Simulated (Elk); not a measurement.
A self-consistent single point of AlNi3 (Pm-3m, 4 atoms in the cell) with Elk

Method of the run: PBE, all-electron FP-LAPW, Elk's shipped species files, LAPW+lo basis in Elk.

The input file:

```
tasks
  0

xctype
  20

spinpol
  .true.

reducebf
  0.8

rgkmax
  8.0

gmaxvr
  16.0

nxoapwlo
  1

rmtscf
  0.92

nempty
  12

stype
  3

swidth
  0.00367493

scale
  1.889726125

avec
    3.5258680000    0.0000000000    0.0000000000
    0.0000000000    3.5258680000    0.0000000000
    0.0000000000    0.0000000000    3.5258680000

atoms
  2   : nspecies
  'Al.in'   : spfname
  1   : natoms; atposl, bfcmt below
  0.0000000000  0.0000000000  0.0000000000    0.0 0.0 0.0
  'Ni.in'   : spfname
  3   : natoms; atposl, bfcmt below
  0.0000000000  0.5000000000  0.5000000000    0.0 0.0 -2.0
  0.5000000000  0.0000000000  0.5000000000    0.0 0.0 -2.0
  0.5000000000  0.5000000000  0.0000000000    0.0 0.0 -2.0

ngridk
  8 8 8
```

The program printed (abridged):

```
│ Elk code version 10.2.4 │

All units are atomic (Hartree, Bohr, etc.)

│ Ground-state run starting from atomic densities │

Lattice vectors :
   6.662924873       0.000000000       0.000000000
   0.000000000       6.662924873       0.000000000
   0.000000000       0.000000000       6.662924873

Unit cell volume      :    295.7976704
Brillouin zone volume :   0.8385806862

Muffin-tin inner radius fraction :   0.1000000000E-01

Nuclei treated as point charges

Species :    1 (Al)
 parameters loaded from : Al.in
 name : aluminium
 nuclear charge    :   -13.00000000
 electronic charge :    13.00000000
 atomic mass :    49184.33492
 muffin-tin radius :    2.024000000
 number of radial points in muffin-tin :    397
 atomic positions (lattice), magnetic fields (Cartesian) :
   1 :   0.00000000  0.00000000  0.00000000    0.00000000  0.00000000  0.00000000

Species :    2 (Ni)
 parameters loaded from : Ni.in
 name : nickel
 nuclear charge    :   -28.00000000
 electronic charge :    28.00000000
 atomic mass :    106991.5230
 muffin-tin radius :    2.208000000
 number of radial points in muffin-tin :    497
 atomic positions (lattice), magnetic fields (Cartesian) :
   1 :   0.00000000  0.50000000  0.50000000    0.00000000  0.00000000 -2.00000000
   2 :   0.50000000  0.00000000  0.50000000    0.00000000  0.00000000 -2.00000000
   3 :   0.50000000  0.50000000  0.00000000    0.00000000  0.00000000 -2.00000000

Total number of atoms per unit cell :    4

Spin treatment :
 spin-polarised
 global magnetic field (Cartesian) :    0.000000000       0.000000000       0.000000000
 collinear magnetisation in z-direction

Number of Bravais lattice symmetries :   48
Number of crystal symmetries         :   48
Crystal has inversion symmetry
Real symmetric eigensolver will be used

k-point grid :      8     8     8
k-point offset :    0.000000000       0.000000000       0.000000000
   [... lines left out ...]
Maximum |G| for potential and density :    16.00000000
 potential will be trimmed for |G| > 2 gkmax
Constant for pseudocharge density :    9
Radial integration step length :    4

G-vector grid sizes :     35    35    35
Number of G-vectors :    20341

Maximum angular momentum used for
 APW functions                      :    8
 outer part of muffin-tin           :    6
 inner part of muffin-tin           :    1

Total nuclear charge    :   -97.00000000
Total core charge       :    40.00000000
Total valence charge    :    57.00000000
Total excess charge     :    0.000000000
Total electronic charge :    97.00000000

Effective Wigner radius, rₛ :   0.8995903787

Number of empty states         :   48
Total number of valence states :  154
Total number of core states    :   40

Total number of local-orbitals :   58

Exchange-correlation functional :     20     0     0
 Perdew-Burke-Ernzerhof, Phys. Rev. Lett. 77, 3865 (1996)
 gradient requirement :    1
 generalised gradient approximation (GGA)

Smearing type :    3
 Fermi-Dirac
Smearing width :   0.3674930000E-02
Effective electronic temperature (K) :    1160.451112

Mixing type :    3
 Broyden mixing, J. Phys. A: Math. Gen. 17, L317 (1984)

Kohn-Sham potential initialised from atomic data
│ Self-consistent loop started │
│ Loop number : 1 │
 total energy                :     -4811.93409288
 total moment                :    2.953840623
│ Loop number : 2 │
 total energy                :     -4812.20759246
 total moment                :    2.943826117
RMS change in Kohn-Sham potential (target) :    2.067943478     (  0.1000000000E-05)
Absolute change in total energy (target)   :   0.2734995817     (  0.1000000000E-03)
│ Loop number : 3 │
 total energy                :     -4802.46256463
 total moment                :    1.451280446
RMS change in Kohn-Sham potential (target) :    1.326904603     (  0.1000000000E-05)
Absolute change in total energy (target)   :    9.676652941     (  0.1000000000E-03)
│ Loop number : 4 │
 total energy                :     -4809.17590042
 total moment                :  -0.8337415869
RMS change in Kohn-Sham potential (target) :   0.4435826341     (  0.1000000000E-05)
Absolute change in total energy (target)   :    4.294172558     (  0.1000000000E-03)
│ Loop number : 5 │
 total energy                :     -4801.18209050
   [... lines left out ...]
 total moment                :   0.1651762274
RMS change in Kohn-Sham potential (target) :   0.2304525683E-05 (  0.1000000000E-05)
Absolute change in total energy (target)   :   0.9302290891E-05 (  0.1000000000E-03)
│ Loop number : 44 │
 total energy                :     -4805.58536867
 total moment                :   0.1493813674
RMS change in Kohn-Sham potential (target) :   0.4046318913E-05 (  0.1000000000E-05)
Absolute change in total energy (target)   :   0.2209461372E-03 (  0.1000000000E-03)
│ Loop number : 45 │
 total energy                :     -4805.58558408
 total moment                :   0.1366123136
RMS change in Kohn-Sham potential (target) :   0.1596700173E-05 (  0.1000000000E-05)
Absolute change in total energy (target)   :   0.1601712183E-03 (  0.1000000000E-03)
│ Loop number : 46 │
 total energy                :     -4805.58561741
 total moment                :   0.1227307454
RMS change in Kohn-Sham potential (target) :   0.8463635565E-06 (  0.1000000000E-05)
Absolute change in total energy (target)   :   0.7337523130E-04 (  0.1000000000E-03)
Convergence targets achieved

│ Loop number : 47 │

Energies :
 Fermi                       :     0.337661420995
 sum of eigenvalues          :     -2743.92400293
 electron kinetic            :      4878.22048092
 core electron kinetic       :      4340.59195500
 Coulomb                     :     -9474.02873856
 Coulomb potential           :     -7349.96336306
 nuclear-nuclear             :     -665.321420115
 electron-nuclear            :     -10267.4512738
 Hartree                     :      1458.74395538
 Madelung                    :     -5799.04705703
 xc potential                :     -272.180966278
 xc effective B-field        :    -0.156539195162E-03
 external B-field            :      0.00000000000
 exchange                    :     -205.280009047
 correlation                 :     -4.49220734808
 electron entropic           :    -0.518589617346E-02
 total energy                :     -4805.58565993
 (external B-field energy excluded from total)

Density of states at Fermi energy :    120.3609429
 (states/Hartree/unit cell)

Estimated indirect band gap :   0.3089620747E-04
 from k-point     32 to k-point     32
Estimated direct band gap   :   0.3089620747E-04
 at k-point     32

Charges :
 core                        :    40.00000000
 valence                     :    57.00000000
 interstitial                :    4.996837839
 muffin-tins (core leakage)
  species :    1 (Al)
   atom    1                 :    11.03123197     (  0.1209593292E-02)
  species :    2 (Ni)
   atom    1                 :    26.99064340     (  0.7850752387E-03)
   atom    2                 :    26.99064340     (  0.7850752387E-03)
   atom    3                 :    26.99064340     (  0.7850752387E-03)
 total in muffin-tins        :    92.00316216
 total calculated charge     :    96.98194151
 total charge                :    97.00000000
 error                       :   0.1805849162E-01

Moments :
 interstitial                :  -0.8572973157E-02
 muffin-tins
  species :    1 (Al)
   atom    1                 :  -0.1995184087E-02
  species :    2 (Ni)
   atom    1                 :   0.4227455199E-01
   atom    2                 :   0.4227455199E-01
   atom    3                 :   0.4227455199E-01
 total in muffin-tins        :   0.1248284719
 total moment                :   0.1162554987

│ Self-consistent loop stopped │
```

The run converged in 47 iterations. The count includes the last loop, which Elk runs after its targets are met.

The starting cell comes from a database of computed structures (which also holds hypothetical and non-ambient phases and stackings), without a prior relaxation at this level. Its lattice was rescaled by a random factor within 2.5 % of one. The starting moments shrank to about 0.04 μB on each Ni (0.12 μB in the cell). The total moment was still falling from loop to loop when the energy and potential met their targets, so it isn't converged, and the state need not be the lowest. Values depend on the basis (sphere radii, cutoffs, local orbitals), which need not be converged. The log's line on a gap gives a spacing of levels on this mesh, which the program prints for metals too.

Cost on one core of a shared machine: roughly 2 min.
